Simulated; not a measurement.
Step 2 of the relaxation of Hf on the W site in bcc W, charge 0: positions (Å) and forces (eV/Å). Level of theory: PBE, PAW (plane waves to 420 eV). 4×4×4 shifted k-points, no spin polarisation. The relaxation began from host sites. No random moves were made, so the site's symmetry is held.

```
54
Lattice="9.5529 0.0000 0.0000 0.0000 9.5529 0.0000 0.0000 0.0000 9.5529" Properties=species:S:1:pos:R:3:forces:R:3 pbc="T T T"
Hf     0.0000     0.0000     0.0000    0.0000    0.0000    0.0000
W      1.6897     1.6897     1.6897   -1.3634   -1.3634   -1.3634
W      0.0000     0.0000     3.1780    0.0000    0.0000    0.2932
W      1.5983     1.5983     4.7764   -0.1718   -0.1718    0.0000
W      0.0000     0.0000     6.3749    0.0000    0.0000   -0.2932
W      1.6897     1.6897     7.8632   -1.3634   -1.3634    1.3634
W      0.0000     3.1780     0.0000    0.0000    0.2932    0.0000
W      1.5983     4.7764     1.5983   -0.1718    0.0000   -0.1718
W      0.0000     3.2137     3.2137    0.0000   -0.3023   -0.3023
W      1.5993     4.7764     4.7764   -0.1094    0.0000    0.0000
W      0.0000     3.2137     6.3392    0.0000   -0.3023    0.3023
W      1.5983     4.7764     7.9545   -0.1718    0.0000    0.1718
W      0.0000     6.3749     0.0000    0.0000   -0.2932    0.0000
W      1.6897     7.8632     1.6897   -1.3634    1.3634   -1.3634
W      0.0000     6.3392     3.2137    0.0000    0.3023   -0.3023
W      1.5983     7.9545     4.7764   -0.1718    0.1718    0.0000
W      0.0000     6.3392     6.3392    0.0000    0.3023    0.3023
W      1.6897     7.8632     7.8632   -1.3634    1.3634    1.3634
W      3.1780     0.0000     0.0000    0.2932    0.0000    0.0000
W      4.7764     1.5983     1.5983    0.0000   -0.1718   -0.1718
W      3.2137     0.0000     3.2137   -0.3023    0.0000   -0.3023
W      4.7764     1.5993     4.7764    0.0000   -0.1094    0.0000
W      3.2137     0.0000     6.3392   -0.3023    0.0000    0.3023
W      4.7764     1.5983     7.9545    0.0000   -0.1718    0.1718
W      3.2137     3.2137     0.0000   -0.3023   -0.3023    0.0000
W      4.7764     4.7764     1.5993    0.0000    0.0000   -0.1094
W      3.1999     3.1999     3.1999    0.0235    0.0235    0.0235
W      4.7764     4.7764     4.7764    0.0000    0.0000    0.0000
W      3.1999     3.1999     6.3530    0.0235    0.0235   -0.0235
W      4.7764     4.7764     7.9535    0.0000    0.0000    0.1094
W      3.2137     6.3392     0.0000   -0.3023    0.3023    0.0000
W      4.7764     7.9545     1.5983    0.0000    0.1718   -0.1718
W      3.1999     6.3530     3.1999    0.0235   -0.0235    0.0235
W      4.7764     7.9535     4.7764    0.0000    0.1094    0.0000
W      3.1999     6.3530     6.3530    0.0235   -0.0235   -0.0235
W      4.7764     7.9545     7.9545    0.0000    0.1718    0.1718
W      6.3749     0.0000     0.0000   -0.2932    0.0000    0.0000
W      7.8632     1.6897     1.6897    1.3634   -1.3634   -1.3634
W      6.3392     0.0000     3.2137    0.3023    0.0000   -0.3023
W      7.9545     1.5983     4.7764    0.1718   -0.1718    0.0000
W      6.3392     0.0000     6.3392    0.3023    0.0000    0.3023
W      7.8632     1.6897     7.8632    1.3634   -1.3634    1.3634
W      6.3392     3.2137     0.0000    0.3023   -0.3023    0.0000
W      7.9545     4.7764     1.5983    0.1718    0.0000   -0.1718
W      6.3530     3.1999     3.1999   -0.0235    0.0235    0.0235
W      7.9535     4.7764     4.7764    0.1094    0.0000    0.0000
W      6.3530     3.1999     6.3530   -0.0235    0.0235   -0.0235
W      7.9545     4.7764     7.9545    0.1718    0.0000    0.1718
W      6.3392     6.3392     0.0000    0.3023    0.3023    0.0000
W      7.8632     7.8632     1.6897    1.3634    1.3634   -1.3634
W      6.3530     6.3530     3.1999   -0.0235   -0.0235    0.0235
W      7.9545     7.9545     4.7764    0.1718    0.1718    0.0000
W      6.3530     6.3530     6.3530   -0.0235   -0.0235   -0.0235
W      7.8632     7.8632     7.8632    1.3634    1.3634    1.3634
```

The cell's energy here lies 1.37 eV above the relaxed end, reached after 5 steps.
